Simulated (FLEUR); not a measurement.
## A short convergence ladder for KCl (I4mm, 2 atoms in the cell)

```
KCl
1.0
    0.00000     3.13557     3.13557
    3.13557     0.00000     3.13557
    3.13557     3.13557     0.00000
K Cl
1 1
Direct
  0.00797   0.00797   0.99203
  0.50000   0.50000   0.50000
```

Base method: PBE, all-electron FLAPW (FLEUR), scalar-relativistic valence in FLEUR.

Base settings: Kmax = 3.8 1/bohr; GmaxXC = 15.2 1/bohr; xcFunctional = pbe; jspins = 1; l_soc = F; mode = hist; fermiSmearingEnergy = 0.00073499 Htr; mesh (inpgen div1-3) = 3 3 3; inpgen gamma flag = false; Gmax = 15.2 1/bohr.

**The width of Fermi-Dirac smearing**

The mesh stays at the base's, so the ladder's end is converged at best in this setting alone.

Only quantities that move along the ladder and can be compared are tabulated.

| fermiSmearingEnergy | free energy less the last step's (meV/atom) | gap on the mesh (eV) |
|---|---|---|
| 0.0367493 Htr | -97.42 | 5.324 |
| 0.0183747 Htr | -1.18 | 5.257 |
| 0.00734986 Htr | 0.00 | 5.256 |
| 0.00367493 Htr | 0.00 | 5.256 |

Widest fermiSmearingEnergy that holds the free energy within 2 meV/atom of the last step, with all finer ones: 0.0183747 Htr; the step before is off by 97 meV/atom.

Widest fermiSmearingEnergy that holds the gap on the mesh within 0.02 eV of the last step, with all finer ones: 0.0183747 Htr; the step before is off by 0.068 eV.

On the base run: the starting cell has typed, rounded lattice constants, without a prior relaxation at this level. Its lattice was rescaled by up to half a per cent. One atom was moved a little off its site on purpose. Values depend on the basis (sphere radii, cutoffs, local orbitals), which need not be converged.
